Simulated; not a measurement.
Bond-angle distributions (per cent of the angles at each element, bins of 10°) of a relaxed model of amorphous In24O39Y2 at 6.40 g/cm³. These are PBE, scalar-relativistic without spin-orbit coupling (plane waves to 420 eV, PAW) values and carry that method's errors.

A CHGNet melt-quench gave the starting glass, which DFT then relaxed. O atoms were pushed apart under 1.9 Å during the dynamics, to hinder bonds among them. The hot cell started wider than the set density and was brought back towards it in steps. It is the lowest in DFT energy of 2 quenches. It is a model cell: composition and starting density were chosen by hand, and all elements were melted together. No dispersion term was used. Its density started from a set value of 6.39 and ended at 6.40 g/cm³. The simulated quench (nominally 280 K/ps over its main leg) is rapid and tends to freeze in more defects than a deposited or slowly cooled glass has. One small periodic cell is one sample of the glass; other quenches scatter about these values. Volume and shape were free in the relaxation.

Neighbours within In-In 3.12 Å, In-O 2.72 Å, In-Y 3.43 Å, O-O 1.58 Å, O-Y 2.82 Å, Y-Y 3.74 Å count as bonded. Two cations that share two anions don't count as bonded, nor two that share one unless they lie closer than In-In 3.04 Å, In-Y 3.34 Å, Y-Y 3.64 Å.

```json
[
 {"angle (°)": "50-60", "at In": "0", "at O": "0", "at Y": "0"},
 {"angle (°)": "60-70", "at In": "1", "at O": "0", "at Y": "6"},
 {"angle (°)": "70-80", "at In": "16", "at O": "1", "at Y": "28"},
 {"angle (°)": "80-90", "at In": "25", "at O": "6", "at Y": "11"},
 {"angle (°)": "90-100", "at In": "13", "at O": "27", "at Y": "11"},
 {"angle (°)": "100-110", "at In": "15", "at O": "20", "at Y": "6"},
 {"angle (°)": "110-120", "at In": "7", "at O": "18", "at Y": "11"},
 {"angle (°)": "120-130", "at In": "4", "at O": "14", "at Y": "6"},
 {"angle (°)": "130-140", "at In": "2", "at O": "8", "at Y": "8"},
 {"angle (°)": "140-150", "at In": "3", "at O": "2", "at Y": "6"},
 {"angle (°)": "150-160", "at In": "6", "at O": "1", "at Y": "6"},
 {"angle (°)": "160-170", "at In": "6", "at O": "1", "at Y": "3"},
 {"angle (°)": "170-180", "at In": "2", "at O": "0", "at Y": "0"}
]
```

They go with these counts of neighbours within the cut-offs, cation contacts included: In mean 5.5, most often 5; O mean 3.7, most often 4; Y mean 6.5. The cell holds only two Y atoms, which differ in their counts, so the column at Y is coarse.
